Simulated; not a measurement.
NH3 on the 1x1 (111) surface of fcc Ni, ferromagnetic, one in a 2x2 cell, energies for each (21.5 Å²). Energies are against NH3(g), without zero-point or thermal terms; each row is named by its start.

These are PBE (plane waves to 420 eV, PAW) values and carry that method's errors.

Slab: 16 Ni atoms (20 atoms with NH3), 6.0 Å thick at the start under the adsorbate (thin: gaps and levels are the slab's own); k 7x7x1, smearing 0.1 eV, dipole-corrected; 8 atoms held, the rest relaxed; each run with such symmetry as its start has (threefold for the top and hollow starts, which keeps NH3 from sliding sideways, so the hollows need not be minima); spin-polarised, no spin-orbit, no U, no dispersion correction.

A negative adsorption energy means that the adsorbate is more stable on the surface than in its reference. Starts that drift may end in the same place. Heights count from the host atoms within 0.3 Å of the top one.

```csv
starting site,E_ads (eV),height (Å),nearest host atom (Å),bonded to,Δ work function (eV),lateral drift (Å),moment (μB)
top Ni,-0.48,2.19,Ni 2.05,Ni,-2.76,0.0,10.4
hollow Ni-Ni-Ni over Ni at depth 2.0 Å,-0.02,2.64,Ni 3.00,none within bonding distance,-2.30,0.0,10.5
hollow Ni-Ni-Ni over Ni at depth 4.0 Å,-0.02,2.64,Ni 3.00,none within bonding distance,-2.32,0.0,10.5
bridge Ni-Ni (span 2.5 Å),-0.48,2.19,Ni 2.05,Ni,-2.75,1.2,10.4
```
